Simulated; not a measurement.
End structure of the (100) surface of spinel ZnGa2O4 in its 1x1 cell (cut with top plane Zn, bottom plane Zn), relaxed from an ideal cut (the real face may reconstruct), outermost plane spacing 0.96 Å in the ideal cut (one of several cuts of this face), with 1 Zn a cell over the bulk's ratio:

```
CELL_PARAMETERS angstrom
      5.97378     0.00000     0.00000
      0.00000     5.97378     0.00000
      0.00000     0.00000    27.00000
ATOMIC_POSITIONS crystal
  Zn 0.50000 0.00000 0.30863
  O  0.78144 0.50000 0.33820
  O  0.21856 0.50000 0.33820
  Ga 0.00000 0.73395 0.34722
  Ga 0.00000 0.26605 0.34722
  O  0.78534 0.00000 0.34398
  O  0.21466 0.00000 0.34398
  Zn 0.50000 0.50000 0.37719
  O  0.00000 0.77549 0.41978
  O  0.00000 0.22451 0.41978
  Ga 0.74812 0.00000 0.42198
  Ga 0.25188 0.00000 0.42198
  O  0.50000 0.77306 0.42397
  O  0.50000 0.22694 0.42397
  Zn 0.00000 0.50000 0.46188
  O  0.27518 0.00000 0.49632
  O  0.72482 0.00000 0.49632
  Ga 0.50000 0.25000 0.50000
  Ga 0.50000 0.75000 0.50000
  O  0.27518 0.50000 0.50368
  O  0.72482 0.50000 0.50368
  Zn 0.00000 0.00000 0.53812
  O  0.50000 0.27306 0.57603
  O  0.50000 0.72694 0.57603
  Ga 0.25188 0.50000 0.57802
  Ga 0.74812 0.50000 0.57802
  O  0.00000 0.27549 0.58022
  O  0.00000 0.72451 0.58022
  Zn 0.50000 0.00000 0.62281
  O  0.78534 0.50000 0.65602
  O  0.21466 0.50000 0.65602
  Ga 0.00000 0.76605 0.65278
  Ga 0.00000 0.23395 0.65278
  O  0.78144 0.00000 0.66180
  O  0.21856 0.00000 0.66180
  Zn 0.50000 0.50000 0.69137
```

Model: 36-atom slab, Ga10O20Zn6, 10.6 Å thick at the start, 5x5x1 mesh, Fermi-Dirac 0.025 eV, dipole correction, single point; on the structure that PBE left under its start's symmetry; no spin (in PBE a spin-polarised start ends no clearly lower), no spin-orbit, no U. The slab shows no gap over 0.04 eV on its mesh.

### Question
What work function of the top face does r2SCAN, at the PBE geometry give?

### Answer
3.94 eV

### Question
What is the computed ionisation potential (bulk valence edge below the top vacuum level) (r2SCAN, at the PBE geometry)?

### Answer
7.23 eV
